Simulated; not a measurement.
Consider a periodic stack without vacuum, ceria (0 0 1) on cubic SrTiO3 (0 0 1) (film strained to the substrate, faces as cut): substrate slab Sr3Ti4O11, film Ce6O10, surface cells [[0, 1], [-1, 0]] and [[1, 0], [1, 1]], film strained by +1.9 and +1.9 %, faces OTi/OTi and Ce/Ce as cut (like faces can put a slab off its formula). Its start:

```xyz
34
Lattice="3.9368 0.0001 -0.0626 -0.0017 3.9339 -0.1609 -1.4889 -0.5874 29.5073" Properties=species:S:1:pos:R:3 pbc="T T T"
Sr     0.0489     3.3292     2.9150
Ti     1.9840     1.1865     1.0590
O      0.0073     1.2561     0.7932
O      1.9788     3.2272     0.7931
O      2.0106     1.3922     2.8994
Sr     0.1073     3.5238     6.8140
Ti     2.0467     1.4766     4.9427
O      0.0759     1.4844     4.9227
O      2.0425     3.4475     4.8349
O      2.0775     1.5597     6.9084
Sr     0.1701     3.6382    10.6740
Ti     2.1080     1.6161     8.8238
O      0.1412     1.6176     8.9629
O      2.1081     3.5865     8.8647
O      2.1424     1.6611    10.9348
Ti     2.1715     1.6794    12.7628
O      0.2068     1.6647    13.0763
O      2.1758     3.6564    12.9897
Ce     2.2515     1.7180    17.5012
Ce     0.2371    -0.2978    14.9801
Ce     2.3498     1.8977    22.8230
Ce     0.3386    -0.1711    20.2717
Ce     2.4240     2.2417    28.1233
Ce     0.4228     0.0804    25.5957
O      0.2535     1.7098    16.0181
O      2.2289    -0.2894    16.0789
O      0.3599     1.8392    21.5373
O      2.3320    -0.1307    21.5923
O      2.2830    -0.2053    18.8498
O      0.3110     1.7502    18.7927
O      0.4458     2.1452    27.1092
O      2.4117     0.2236    27.1533
O      2.3754    -0.0079    24.3475
O      0.4038     1.9768    24.2946
```

The start was prepared with a machine-learned potential and then five earlier steps of this relaxation, and the result is one local minimum, with the in-plane cell held and forces under 0.04 eV/Å; the film can end far from its bulk form.

All values below come from PBE (plane waves to 420 eV, PAW). Spin–orbit coupling is left out; the runs are not spin-polarised; PBE gaps are too small against experiment; cerium has no Hubbard term. The stack is short of oxygen, which leaves electrons in Ti 3d and Ce 4f states; magnetic or localised (Ce³⁺-like) solutions, which could shift the distances, were not tried. Its k-point mesh 6×6×1, Fermi–Dirac width 0.05 eV.

Problem. Predict the relaxed interface.

Solution. 
* **period**: 29.31 Å
* **gaps between the outermost planes at the two interfaces**: 1.84 and 1.85 Å
* **Ce–Ti contacts across the interfaces within 1.22 times the sum of covalent radii**: 8, mean 3.51 Å
* **Ce–O contacts across the interfaces within 1.22 times the sum of covalent radii**: 8, mean 2.70 Å
* **Ce–Sr contacts across the interfaces within 1.22 times the sum of covalent radii**: 2, mean 4.17 Å
